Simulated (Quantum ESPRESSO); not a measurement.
# A short convergence ladder for Sb (Pm-3m, 1 atom in the cell)

```
CELL_PARAMETERS angstrom
      3.07409     0.00000     0.00000
      0.00000     3.07409     0.00000
      0.00000     0.00000     3.07409
ATOMIC_POSITIONS crystal
  Sb 0.00000 0.00000 0.00000
```

Base method: LDA (PZ), PSlibrary ultrasoft (LDA) pseudopotentials (plane waves; Quantum ESPRESSO).

Base settings: ecutwfc = 30 Ry; ecutrho = 180 Ry; occupations = smearing; smearing = gauss; degauss = 0.0073499 Ry; potentials = {Sb: Sb.pz-n-rrkjus_psl.1.0.0.UPF}; K_POINTS = automatic 11 11 11 0 0 0; conv_thr = 1e-10 Ry; mixing_beta = 0.4.

The count of work is k-points × plane waves × bands × iterations; it is no time. 

**The size of a vacancy's supercell**

On simple cubic Sb (Pm-3m, 2 atoms in the cell), and larger cells. This is not antimony's ambient phase, which is rhombohedral (A7), so the energies are not those of a vacancy in ordinary antimony. Atoms are counted before one is taken out.

Steps: 2 x 1 x 1 supercell, one Sb atom taken out, nothing relaxed; 2 x 2 x 1 supercell, one Sb atom taken out, nothing relaxed; and so on, with the mesh thinned in proportion.

Only quantities that move along the ladder and can be compared are tabulated.

| atoms | unrelaxed vacancy energy (eV) | count of work / last |
|---|---|---|
| 2 | 0.726 | 0.049 |
| 4 | 1.306 | 0.098 |
| 8 | 1.955 | 0.16 |
| 12 | 1.577 | 0.50 |
| 18 | 1.231 | 0.98 |
| 27 | 0.783 | 1.0 |

Smallest size that holds the unrelaxed vacancy energy within 0.1 eV: not settled: the last two steps still differ by 0.45 eV, over half the tolerance, so the ladder does not show it.

On the base run: the starting cell comes from a database of computed structures (which also holds hypothetical and non-ambient phases and stackings), without a prior relaxation at this level. Its lattice was rescaled by up to half a per cent.
